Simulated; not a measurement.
The crystal is spinel-type silicon nitride, γ-Si₃N₄, a known high-pressure phase.

Inside the gap of an insulator the Bloch states are evanescent, with a wavenumber k + iκ along the transport direction.

Here is the system:

```yaml
crystal:
  lattice:
    - [5.46990, 0.00000, 0.00000]
    - [0.00000, 7.73560, 0.00000]
    - [2.73495, 3.86780, 2.73495]
  atoms:
    - { symbol: Si, position: [0.75000, 0.62500, 0.50000] }
    - { symbol: Si, position: [0.25000, 0.12500, 0.00000] }
    - { symbol: Si, position: [0.75000, 0.12500, 0.00000] }
    - { symbol: Si, position: [0.25000, 0.12500, 0.50000] }
    - { symbol: Si, position: [0.50000, 0.75000, 0.00000] }
    - { symbol: Si, position: [0.00000, 0.50000, 0.00000] }
    - { symbol: N, position: [0.26467, 0.89700, 0.47067] }
    - { symbol: N, position: [0.73533, 0.36767, 0.00000] }
    - { symbol: N, position: [0.26467, 0.36767, 0.00000] }
    - { symbol: N, position: [0.73533, 0.36767, 0.52933] }
    - { symbol: N, position: [0.23533, 0.35300, 0.52933] }
    - { symbol: N, position: [0.76467, 0.88233, 0.00000] }
    - { symbol: N, position: [0.23533, 0.88233, 0.00000] }
    - { symbol: N, position: [0.76467, 0.88233, 0.47067] }
```

The cell was relaxed by PBE-D3(BJ); by r2SCAN it stands under a pressure of -0.7 GPa.

Transport runs along the normal of the first two printed cell vectors, the (110) plane of the conventional cell.

The gap is the functional's own. No spin-orbit coupling. Mid-gap values are those at the computed energy nearest the middle.

Task: State the band gap and the smallest decay constant κ at mid-gap according to r2SCAN.

Result: Gap 4.02 eV on a 12×12×12 mesh; κ = 0.301 1/Å, at the zone centre.
